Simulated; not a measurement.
Results of r²SCANh (plane waves, PAW) for antifluorite Rb₂S.

Numerical settings: plane-wave cutoff 520 eV, 6×6×6 k mesh, Fermi–Dirac smearing 0.01 eV, scalar-relativistic PAW data made under PBE.

The cell is scaled about its equilibrium volume:

| V (Å³/atom) | P (GPa) | direct gap at Γ (eV) | smallest gap on the k mesh (eV) |
|---|---|---|---|
| 37.014 | 1.02 | 3.479 | 3.029 |
| 37.840 | 0.55 | 3.399 | 2.980 |
| 38.962 | 0.00 | 3.295 | 2.916 |
| 39.936 | -0.42 | 3.211 | 2.863 |
| 40.910 | -0.78 | 3.130 | 2.810 |

The fundamental gap (2.92 eV at the equilibrium volume, on the SCF mesh) lies elsewhere than Γ–Γ.

Spin–orbit coupling is not included.
